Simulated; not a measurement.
Worked example: self-consistent single point of Cs₂InAgBr₆ (Fm-3m, 10 atoms in the cell) in the unnamed code.

Method of the run: HSE06, default PAW files made with PBE (plane waves; the unnamed code).

```yaml
crystal:
  lattice:
    - [0.00000, 5.64792, 5.64792]
    - [5.64792, 0.00000, 5.64792]
    - [5.64792, 5.64792, 0.00000]
  atoms:
    - { symbol: Cs, position: [0.75000, 0.75000, 0.75000] }
    - { symbol: Cs, position: [0.25000, 0.25000, 0.25000] }
    - { symbol: In, position: [0.00000, 0.00000, 0.00000] }
    - { symbol: Ag, position: [0.50000, 0.50000, 0.50000] }
    - { symbol: Br, position: [0.75600, 0.24400, 0.24400] }
    - { symbol: Br, position: [0.24400, 0.75600, 0.75600] }
    - { symbol: Br, position: [0.24400, 0.75600, 0.24400] }
    - { symbol: Br, position: [0.75600, 0.24400, 0.75600] }
    - { symbol: Br, position: [0.24400, 0.24400, 0.75600] }
    - { symbol: Br, position: [0.75600, 0.75600, 0.24400] }
```

Reference input (self-consistent single point, DFT, HSE06, plane waves, default PAW files made with PBE): basis.ecutwfc = 420 eV; kpoints.mp_grid.grid = 2 2 2; hamiltonian.xc = hse06; hamiltonian.pseudopotentials = {kind: paw} (the program's default PAW files); scf.occupations.method = gaussian; scf.occupations.width = 0.05 eV. This run's input differs from it in these lines:

Unnamed-code input:
```diff
@@ -18,3 +18,3 @@
 basis:
-  ecutwfc: 420.0
+  ecutwfc: 250.0
 kpoints:
```

The program printed (abridged):

```
   [... inner SCF lines left out ...]
SCF 1 stopped early in 7 iterations: F = -41237.099842 eV  dr2 = 3.94e-7
Functional: x = pbe(κ = 0.804, μ = 0.2195149727645171) + 0.25 (exact − pbe) at short range (hse, ω = 0.20786987370883472 Å⁻¹), c = pbe(β = 0.06672455060314922); HSE06 as pw.x's `hse` composes it (authors' and Libxc's form: `xc: wpbeh`)
Exchange kernel: α = 0.2500, screened, ω = 0.2079 Å⁻¹, Wigner–Seitz truncation, v(0) = 1026.6685 eV·Å³, q-mesh 2×2×2, nearest image of the exchange supercell L = 15.97 Å, pair-density grid 30×30×30, without the augmentation charges, whose exchange [...]
SCF 2 stopped early in 7 iterations: F = -41266.315911 eV  dr2 = 8.45e-6
hybrid outer 1: dexx = +2.786e-2 eV, tail = 5.99e-5 eV
Exchange kernel: α = 0.2500, screened, ω = 0.2079 Å⁻¹, Wigner–Seitz truncation, v(0) = 1026.6685 eV·Å³, q-mesh 2×2×2, nearest image of the exchange supercell L = 15.97 Å, pair-density grid 30×30×30, without the augmentation charges, whose exchange [...]
SCF 3 converged in 6 iterations: F = -41266.316339 eV  dr2 = 1.03e-9
hybrid outer 2: dexx = +7.835e-7 eV, tail = 2.20e-8 eV, Δε = 5.18e-3 eV (about 1.05e-4 eV left of the loop's levels), ΔF = 1.98e-3 eV/Å (tail 3.66e-4)
hybrid SCF converged: 2 outer / 13 inner (+7 warm-up), last move |dexx| = 7.83e-7 eV, tail = 2.20e-8 eV
Stability not checked (fock_operator)
Free energy (F): -41266.316339 eV
Frozen-core exchange: fock
Internal energy: -41266.316339 eV  (E = F + TS)
E sigma→0 (E₀):  -41266.316339 eV
Fermi energy:    2.944344 eV
--- Forces (eV/Å), atoms counted from 1 ---
  atom   1  Cs     0.00000000    -0.00000000    -0.00000000
  atom   2  Cs    -0.00000000    -0.00000000     0.00000000
  atom   3  In     0.00000000    -0.00000000    -0.00000000
  atom   4  Ag    -0.00000000     0.00000000     0.00000000
   [... lines left out ...]
  atom  10  Br    -0.00000000    -0.00000000     0.37225868
--- Stress (GPa, compression-positive) ---
       -0.927956       0.000000      -0.000000
       -0.000000      -0.927956      -0.000000
        0.000000      -0.000000      -0.927956
  P = ⅓ Tr σ = -0.9280 GPa (-9.280 kbar)
  The stress holds the Pulay correction. Without it, at fixed plane waves, as pw.x and ABINIT print it: P = -11.1766 GPa
```

The run converged, with 20 iterations in all over 3 SCF loops. Against the reference run the free energy rises by 319 meV/atom, the pressure goes from -1.06 to -0.93 GPa, the largest force hardly changes (0.370 to 0.372 eV/Å) and the gap on the mesh goes from 1.306 to 1.356 eV.

The starting cell comes from a database of computed structures (which also holds hypothetical and non-ambient phases and stackings), without a prior relaxation at this level. Its lattice was rescaled by a random factor within 2.5 % of one. The unnamed code's pressure includes its estimate of the finite-basis (Pulay) stress. Without the estimate this run gives -11.18 GPa. The cutoff lies below the one recommended for these files.
